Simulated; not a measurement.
## KCl, response to strain

Base system: KCl in the rock salt structure (space group Fm-3m, No. 225).

```xyz
2
Lattice="0.0000 3.1214 3.1214 3.1214 0.0000 3.1214 3.1214 3.1214 0.0000" Properties=species:S:1:pos:R:3 pbc="T T T"
K      0.0000     0.0000     0.0000
Cl     3.1214     3.1214     3.1214
```

Cartesian axes are those of the cell as printed.

Strains are applied to the cell and any free atomic positions relax.

Computed with Kohn–Sham DFT with the PBEsol functional, run with PAW and 420 eV plane waves, scalar-relativistic without spin-orbit coupling.

Notes on the quantities. energy relative to the base: free energy F.

```csv
uniaxial strain ε_zz (%),energy relative to the base (meV/atom)
-3,4.3
-2.5,2.9
-2,1.8
-1.5,1.0
-1,?
-0.5,0.1
0,0.0
```

### Question
Fit ΔE = Aε² + Bε³ (ε in %) to the rows shown and predict the withheld row.

### Answer
Least squares on the printed values gives A = 0.400 and B = -0.026 meV/atom (largest residual 0.0 meV/atom); this predicts 0.4 meV/atom, and the run gives 0.4 meV/atom, in agreement.

No phonon test of stability was made.
